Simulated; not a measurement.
**A computed series for SnSe2: stacking variants**

The reference is SnSe₂ in the CdI2 type structure (space group P-3m1, No. 164; layered, stacked along the Cartesian z axis).

```xyz
3
Lattice="3.7936 0.0000 0.0000 -1.8968 3.2854 0.0000 0.0000 0.0000 5.7438" Properties=species:S:1:pos:R:3 pbc="T T T"
Sn     0.0000     0.0000     0.0000
Se     0.0000     2.1903     1.5854
Se     1.8968     1.0951     4.1584
```

Each stacking is fully relaxed; shifts [u, v] are in units of the layer's in-plane vectors (at 120° in hexagonal layers), while a₁, a₂ are such vectors taken at 60°.

The values are results of PBEsol-D3(BJ) (PAW; 420 eV plane waves; no spin-orbit coupling), not measurements.

Task: Only one of these has no band gap. Which?
A) one layer a cell, next layer shifted by (a₁+a₂)/3, in the sense that puts its Sn directly over the upper Se of the layer below, start R-3m
B) two layers a cell, second shifted by (a₁+a₂)/3, start P-3m1
C) two layers a cell, second turned by 180° and shifted by [0, 0], start P6_3/mmc
D) one layer a cell, next layer shifted by 2(a₁+a₂)/3, which puts its lower Se directly over the upper Se of the layer below, start R-3m

Result: A, one layer a cell, next layer shifted by (a₁+a₂)/3, start R-3m. Computed: two layers a cell, second shifted by (a₁+a₂)/3, start P-3m1: 0.21 eV; one layer a cell, next layer shifted by (a₁+a₂)/3, start R-3m: zero; one layer a cell, next layer shifted by 2(a₁+a₂)/3, start R-3m: 0.54 eV; two layers a cell, second turned by 180° and shifted by [0, 0], start P6_3/mmc: 0.28 eV

Whether these cells are dynamically stable was not tested. The final runs are not spin-polarised. Gaps under 0.05 eV, about the width of the smearing, are given as zero. A zero or small gap of SnSe2 can be the functional's error rather than a property of the material.
